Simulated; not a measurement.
The parent structure is PtGe (space group Pnma, No. 62; a = 5.8187 Å, b = 3.7571 Å, c = 6.1752 Å). Axes: x, y, z lie along a, b, c of the conventional cell.

(Cell as relaxed with PBE.)

Levels (PAW): PBE (420 eV, spin-orbit coupling left out); r2SCAN (500 eV, no spin-orbit coupling).

Each level relaxes its own structure.

```tsv
base	PBE	r2SCAN
volume per atom	16.87 Å³	16.42 Å³
band gap	zero	zero
```

One thing is altered: the symmetric strain tensor [-0.0029 0.0046 0.0063; 0.0046 -0.0012 0.0131; 0.0063 0.0131 -0.0029]; the atoms relax in the strained cell.

```csv
quantity,PBE,r2SCAN
energy relative to the base (free energy F),+3.7 meV/atom,…
"pressure (mean of the normal stresses, compression positive)",1.1 GPa,…
largest internal atomic displacement,0.024 Å,…
```

Task: What does r2SCAN give?

Result: 
- energy relative to the base (free energy F), r2SCAN: +4.0 meV/atom
- pressure (mean of the normal stresses, compression positive), r2SCAN: 1.3 GPa
- largest internal atomic displacement, r2SCAN: 0.024 Å

PBE's energy relative to the base lies 0.3 meV/atom below r2SCAN's; the two agree on the largest internal atomic displacement. Neither level is exact; r2SCAN is the comparison here, not a measurement.

Without a gap, meshes like the base's 8×12×8 leave anisotropic stresses uncertain by several tenths of a GPa, and small strain energies with them. Stability against distortions was not tested. All final runs are without spin polarisation.
